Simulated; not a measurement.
**Carrier properties of CdSe under load (space group Imm2)**

```
CELL_PARAMETERS angstrom
      0.03425     3.07716     2.98748
      3.07716     0.03425     2.98748
      3.11141     3.11141     0.00000
ATOMIC_POSITIONS crystal
  Cd 0.99761 0.99761 0.00239
  Se 0.75239 0.75239 0.74761
```

Calculation: PBEsol with spin-orbit coupling, rigid bands (plane waves, PAW). Condition of this run: uniaxial stress along [110] of -1 GPa (compression positive) (the target of the relaxation). Geometry: cell and atoms relaxed with PBEsol, then loaded as said.

```yaml
band_gap: 0.31 eV
hole conductivity mass (300 K, dilute): 0.69 (x), 0.69 (y), 0.54 (z) mₑ
effective density of states N_v (300 K): 1.0e19 cm⁻³
density_of_states_mass_holes: 0.55 mₑ
Seebeck coefficient, p-type 1e19 cm⁻³, 300 K: 269 μV/K
```

Rigid bands; masses and Seebeck coefficients take one relaxation time τ for all states and one kind of carrier; polarons and phonon drag are left out.

CdSe under load (space group Imm2) is not the form stable at room temperature and pressure; it is a metastable, high-pressure, high- or low-temperature or hypothetical form.
